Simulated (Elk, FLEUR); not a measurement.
An Elk input for a self-consistent single point of HfS₂ (P-3m1, 3 atoms in the cell) (DFT, LDA (PW92), all-electron FP-LAPW, Elk's shipped species files, APW+lo basis with extra local orbitals):

```
tasks
  0

xctype
  3

tforce
  .true.

rgkmax
  8.0

gmaxvr
  18.0

lmaxapw
  10

lmaxo
  8

nxlo
  2

lorbcnd
  .true.

lradstp
  2

nrmtscf
  2.0

rmtscf
  0.9

lmaxi
  4

stype
  0

swidth
  0.0001

scale
  1.889726125

avec
    3.6170938315    0.0000000391    0.0000000000
   -1.8085469496    3.1324951264    0.0000000000
    0.0000000000    0.0000000000    6.0180160000

sppath
  'species/'

atoms
  2   : nspecies
  'Hf.in'   : spfname
  1   : natoms; atposl, bfcmt below
  0.0000000000  0.0000000000  0.0000000000    0.0 0.0 0.0
  'S.in'   : spfname
  2   : natoms; atposl, bfcmt below
  0.6666666667  0.3333333333  0.7639500000    0.0 0.0 0.0
  0.3333333333  0.6666666667  0.2360500000    0.0 0.0 0.0

ngridk
  7 7 4
```

Q: Give the FLEUR input for the same structure, mesh, smearing width and functional.

A: One input that does it (others would too):

Input of the input generator:

```
HfS2 FLAPW
&input film=f /
3.6170938315 0.0000000391 0.0000000000
-1.8085469496 3.1324951264 0.0000000000
0.0000000000 0.0000000000 6.0180160000
1.8897261246
1.0 1.0 1.0

3
72 0.0000000000 0.0000000000 -0.0000000000
16 0.6666666667 0.3333333333 0.7639500000
16 0.3333333333 0.6666666667 0.2360500000

&comp jspins=1 /
&exco xctyp='pz' /
&kpt div1=7 div2=7 div3=4 gamma=t /
&end /
```

```xml
<?xml version="1.0" encoding="UTF-8" standalone="no"?>
<fleurInput fleurInputVersion="0.39">
   <comment>
      HfS2 FLAPW                                                                                          
   </comment>
   <calculationSetup>
      <cutoffs Kmax="4.5" Gmax="13.5" GmaxXC="13.5" numbands="0"/>
      <scfLoop itmax="100" minDistance="0.00001" maxIterBroyd="99" imix="Anderson" alpha="0.05" precondParam="0.0" spinf="2.0"/>
      <coreElectrons ctail="T" frcor="F" kcrel="0" coretail_lmax="0"/>
      <xcFunctional name="pz" relativisticCorrections="F"/>
      <magnetism jspins="1"/>
      <soc l_soc="F" theta="0.0" phi="0.0" spav="F"/>
      <expertModes spex="0" secvar="F"/>
      <geometryOptimization l_f="T" forcealpha="1.0" forcemix="BFGS" epsdisp="0.00001" epsforce="0.00001"/>
      <ldaU l_linMix="F" mixParam="0.05" spinf="1.0"/>
   </calculationSetup>
   <cell>
      <bzIntegration valenceElectrons="38.0" mode="hist" fermiSmearingEnergy="0.0001">
         <kPointListSelection listName="default-1"/>
         <!-- k-points included here -->
         <xi:include xmlns:xi="http://www.w3.org/2001/XInclude" href="kpts.xml"> </xi:include>
      </bzIntegration>
      <!-- symmetry operations included here -->
      <xi:include xmlns:xi="http://www.w3.org/2001/XInclude" href="sym.xml"> </xi:include>
      <bulkLattice scale="1.0">
         <bravaisMatrix>
            <row-1>    6.8353167085150606     0.0000000738882915     0.0000000000000000</row-1>
            <row-2>   -3.4176584182247591     5.9195578755402583     0.0000000000000000</row-2>
            <row-3>    0.0000000000000000     0.0000000000000000    11.3724020534607941</row-3>
         </bravaisMatrix>
      </bulkLattice>
   </cell>
   <atomSpecies>
      <species name="Hafnium (Hf)" element="Hf" atomicNumber="72">
         <mtSphere radius="2.68" gridPoints="925" logIncrement="0.014"/>
         <atomicCutoffs lmax="10" lnonsphr="8"/>
         <electronConfig flipSpins="F">
            <coreConfig>(1s1/2) (2s1/2) (2p1/2) (2p3/2) (3s1/2) (3p1/2) (3p3/2) (4s1/2) (3d3/2) (3d5/2) (4p1/2) (4p3/2) (4d3/2) (4d5/2)</coreConfig>
            <valenceConfig>(5s1/2) (5p1/2) (5p3/2) (6s1/2) (4f5/2) (4f7/2) (5d3/2) (5d5/2)</valenceConfig>
            <stateOccupation state="(5d3/2)" spinUp="0.4" spinDown="0.4"/>
            <stateOccupation state="(5d5/2)" spinUp="0.6" spinDown="0.6"/>
         </electronConfig>
         <energyParameters s="6" p="6" d="5" f="5"/>
         <lo type="SCLO" l="0" n="5" eDeriv="0"/>
         <lo type="SCLO" l="1" n="5" eDeriv="0"/>
         <lo type="SCLO" l="3" n="4" eDeriv="0"/>
      </species>
      <species name="Sulfur (S)" element="S" atomicNumber="16">
         <mtSphere radius="1.76" gridPoints="609" logIncrement="0.019"/>
         <atomicCutoffs lmax="8" lnonsphr="6"/>
         <electronConfig flipSpins="F">
            <coreConfig>(1s1/2) (2s1/2) (2p1/2) (2p3/2)</coreConfig>
            <valenceConfig>(3s1/2) (3p1/2) (3p3/2)</valenceConfig>
            <stateOccupation state="(3p1/2)" spinUp="0.6666666666667" spinDown="0.6666666666667"/>
            <stateOccupation state="(3p3/2)" spinUp="1.3333333333333" spinDown="1.3333333333333"/>
         </electronConfig>
         <energyParameters s="3" p="3" d="3" f="4"/>
      </species>
   </atomSpecies>
   <atomGroups>
      <atomGroup species="Hafnium (Hf)">
         <relPos label="                   1">.0000000000 .0000000000 .0000000000</relPos>
         <force calculate="T" relaxXYZ="TTT"/>
      </atomGroup>
      <atomGroup species="Sulfur (S)">
         <relPos label="                   2">-1.000/3.000 1.000/3.000 -.2360500000</relPos>
         <relPos label="                   3">1.000/3.000 -1.000/3.000 .2360500000</relPos>
         <force calculate="T" relaxXYZ="TTT"/>
      </atomGroup>
   </atomGroups>
   <output dos="F" band="F" slice="F">
      <checks vchk="F" cdinf="F"/>
      <bandDOS minEnergy="-.5*Htr" maxEnergy="0.5*Htr" sigma="0.015" storeEVData="T"/>
      <vacuumDOS vacdos="F" integ="F" star="F" nstars="0" locx1="0.0" locy1="0.0" locx2="0.0" locy2="0.0" nstm="0" tworkf="0.0"/>
      <unfoldingBand unfoldBand="F" supercellX="1" supercellY="1" supercellZ="1"/>
      <plotting iplot="0" polar="F">
         <plot TwoD="T" vec1="  1.0  0.0  0.0" vec2="  0.0  1.0  0.0" vec3="  0.0  0.0  1.0" zero="  0.0  0.0  0.0" file="plot"/>
      </plotting>
      <chargeDensitySlicing numkpt="0" minEigenval="0.0" maxEigenval="0.0" nnne="0" pallst="F"/>
      <specialOutput eonly="F"/>
      <magneticCircularDichroism mcd="F" energyLo="-10.0" energyUp="0.0"/>
   </output>
  <!-- We include the file relax.xml here to enable relaxations (see documentation) -->
  <xi:include xmlns:xi="http://www.w3.org/2001/XInclude" href="relax.xml"> <xi:fallback/> </xi:include>
</fleurInput>
```

Basis, cutoffs, solver keys and any potentials are the target program's own. This input uses DFT, LDA (Perdew-Zunger), all-electron FLAPW (FLEUR), scalar-relativistic valence. LDA parametrisations can differ slightly between programs. The smearing has the same width but another form: Gaussian in Elk (`stype` 0), Fermi–Dirac in FLEUR (`mode="hist"`). With a gap this wide against the smearing, that changes nothing here. Both were run: gap on the mesh 1.047 eV in Elk and 1.047 in FLEUR.

On FLEUR: the starting cell comes from a database of computed structures (which also holds hypothetical and non-ambient phases and stackings), without a prior relaxation at this level. Its lattice was rescaled by a random factor within 2.5 % of one. Spin-orbit coupling is off. Values depend on the basis (sphere radii, cutoffs, local orbitals), which need not be converged.

On Elk: the starting cell comes from a database of computed structures (which also holds hypothetical and non-ambient phases and stackings), without a prior relaxation at this level. Its lattice was rescaled by a random factor within 2.5 % of one. Spin-orbit coupling is off. Values depend on the basis (sphere radii, cutoffs, local orbitals), which need not be converged.
